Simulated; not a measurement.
Start of a relaxation of Sc-slab on MoSSe (a run towards one local minimum of the spacing) (MoSSe trigonal-prismatic (1H); facing atoms over hollows or bridges; layers strained to one cell):

```xyz
7
Lattice="3.2171 0.0000 0.0000 -1.6086 2.7861 0.0000 0.0000 0.0000 31.8000" Properties=species:S:1:pos:R:3 pbc="T T T"
S      1.6086     0.9287     9.0000
Mo     0.0000     1.8574    10.5300
Se     1.6086     0.9287    12.2500
Sc     0.0000     1.8574    15.1500
Sc     0.0000     0.0000    17.7000
Sc     0.0000     1.8574    20.2500
Sc     0.0000     0.0000    22.8000
```

Method: PBE+D3(BJ) (plane waves to 420 eV, PAW). Spin–orbit coupling is left out; the runs are not spin-polarised. Its k-point mesh 15×15×1, Fermi–Dirac width 0.05 eV. A dipole correction is on.

Held fixed: the whole cell; x and y of atoms 6, 7 are held; free forces relaxed under 0.012 eV/Å.

Q: What does it relax into, and how much energy is released?

A: The energy falls by 0.532 eV, and the end has space group P3m1, which the start had and the run cannot lower; the largest move of an atom within the cell is 0.517 Å (Se3).

```xyz
7
Lattice="3.2171 0.0000 0.0000 -1.6086 2.7861 0.0000 0.0000 0.0000 31.8000" Properties=species:S:1:pos:R:3 pbc="T T T"
S      1.6086     0.9287     9.4441
Mo     0.0000     1.8574    10.9658
Se     1.6086     0.9287    12.7669
Sc     0.0000     1.8574    14.7893
Sc     0.0000     0.0000    17.3416
Sc     0.0000     1.8574    19.9206
Sc     0.0000     0.0000    22.4516
```
